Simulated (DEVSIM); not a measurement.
System: TiN/Ta2O5/SiO2/n-Si capacitor, at 300 K.

```tsv
layer (left to right)	material	thickness (nm)	Nd (cm⁻³)
1	Ta2O5	15.0	-
2	SiO2	1.30	-
3	Si	810	5e17
```

Metal gate on the left, work function 4.7 eV. Fixed charge at the semiconductor interface -6.3e10 cm⁻² (in units of +e); interface traps 6.9e11 cm⁻² eV⁻¹, uniform in energy, neutral level at 0.5 of the gap above the valence band.

The device is made up for the run: typed textbook-type constants, with dimensions and the other settings drawn at random. Values at 300 K.

```tsv
parameter	Ta2O5	SiO2	Si
gap (eV)	4.4	9	1.124
affinity (eV)	3.3	0.9	4.05
permittivity	24	3.9	11.7
Nc (cm⁻³)	-	-	2.86e19
Nv (cm⁻³)	-	-	3.1e19
```

DEVSIM, 1D Poisson equation in equilibrium, Boltzmann statistics, complete ionisation; no quantum confinement or tunnelling. Metal contacts follow the ideal Schottky-Mott rule: no Fermi-level pinning, no interface dipoles.

The interface trap density was swept, all else fixed.

| interface trap density (cm^-2 eV^-1) | threshold voltage (band bending 2φF) (V) | minimum of the low-frequency capacitance (μF/cm²) | flat-band voltage (V) |
|---|---|---|---|
| 0 | -0.78 | 0.188 | 0.56 |
| 1e10 | -0.78 | 0.189 | 0.56 |
| 1e11 | -0.79 | 0.199 | 0.56 |
| 3e11 | -0.80 | 0.219 | 0.58 |
| 6.9e11 | -0.83 | 0.252 | 0.61 |
| 1e12 | -0.86 | 0.277 | 0.64 |
| 2e12 | -0.93 | 0.348 | 0.71 |

From the first row to the last the threshold voltage (band bending 2φF) goes from -0.78 to -0.93. From the first row to the last the minimum of the low-frequency capacitance goes from 0.188 to 0.348.
